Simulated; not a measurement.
Ba on the Hf site in monoclinic HfO2 (start: the Hf site; 96-site cell, 2×2×2 shifted sampling). Method: PBE, PAW (plane waves to 420 eV). Total energies of the localised charge states, counted from that of charge 0, and their image corrections (point charge with alignment); the host's valence-band maximum lies at 13.691 eV on the cells' energy zero and its gap is 4.04 eV.

```json
[
 {"charge": "0", "moment (μB)": "not spin-polarised", "E − E(first) (eV)": "0.000", "correction (eV)": "0.000"},
 {"charge": "−1", "moment (μB)": "1.0", "E − E(first) (eV)": "14.111", "correction (eV)": "0.136"},
 {"charge": "−2", "moment (μB)": "not spin-polarised", "E − E(first) (eV)": "28.179", "correction (eV)": "0.428"}
]
```

Problem. Derive the transition levels above the valence-band maximum and say which of them are thermodynamic.

Solution. A level is the Fermi energy at which two charges have equal formation energy: ε(q/q′) = [E(q′) + corr(q′) − E(q) − corr(q)] / (q − q′) − E_VBM.
ε(0/−1) = [(14.111 + 0.136) − (0.000 + 0.000)] / 1 − 13.691 = 0.56 eV
ε(−1/−2) = [(28.179 + 0.428) − (14.111 + 0.136)] / 1 − 13.691 = 0.67 eV
Thermodynamic levels at least 0.1 eV inside the gap: (0/−1) at 0.56 eV; (−1/−2) at 0.67 eV. They hold to tenths of an eV in this cell. Only the charges and spin states listed were compared. The neutral defect holds two holes, and their triplet wasn't tried: if it lies lower, (0/−1) moves up, and charge −1 loses its stable range should that level pass (−1/−2). At charge +1 the carrier sat in host band states, shallow at most. Flagged in the runs: a host whose relaxation on this sampling wasn't shown to rest, a strain field that reaches the edge of the cell.
